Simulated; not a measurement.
**GaN: energy against strain**

GaN (zinc blende, F-43m, 11.763 Å³/atom at rest) under an equal strain ε in the (111) plane with the normal axis free, as in a coherent film. PBE in a plane-wave DFT program (PAW, default set), 420 eV, 12×12×12 Γ-centred mesh, Fermi-Dirac smearing 0.05 eV; ions are relaxed within the symmetry of each cell.

Here s stands for strain and y for E less E0.

```csv
strain (%),E less E0 (meV/atom)
-2.50,?
-1.25,4.85
-0.83,2.13
-0.42,0.56
0.00,0.00
0.42,0.54
0.83,2.03
1.25,4.57
```

Q: Using a parabola, estimate the missing y at s = -2.50 from the other rows, showing the fit.

A: Least squares gives y = 0.011 - 0.0909·s + 3.0069·s². Residuals (row less fit): 0.027, -0.028, -0.020, -0.011, 0.037, 0.023, -0.026; standard error 0.034 (degrees of freedom: 4). Twice the quadratic coefficient over the volume, 2 × 3.0069 meV × 10⁴ × 0.1602 / 11.763 Å³, is twice the biaxial elastic modulus of this plane = 819 ± 6 GPa. At the withheld row, y = 0.011 - 0.0909 × (-2.50) + 3.0069 × (-2.50)² = 19.031 meV/atom. The calculation gives 19.88 meV/atom, 0.849 meV/atom above the prediction (4.3 % of the range of y in the table). The row lies outside the fitted rows, so this is an extrapolation. From the scatter of the fitted rows alone, a prediction at this place has a standard error of 0.129 meV/atom, so the miss is 6.6 times that.

One order more, fitted to all 13 runs of the series, follows each within 0.02, so the miss is the next term of a smooth law. GaN is here a metastable form; wurtzite is the usual one. Rows are the converged runs of the series near zero and its far end; series whose fitted rows scatter by over a few per cent of the range, as at a crossing or softening among them, aren't shown in this form. Most that stay on the fit to the last digits aren't either.
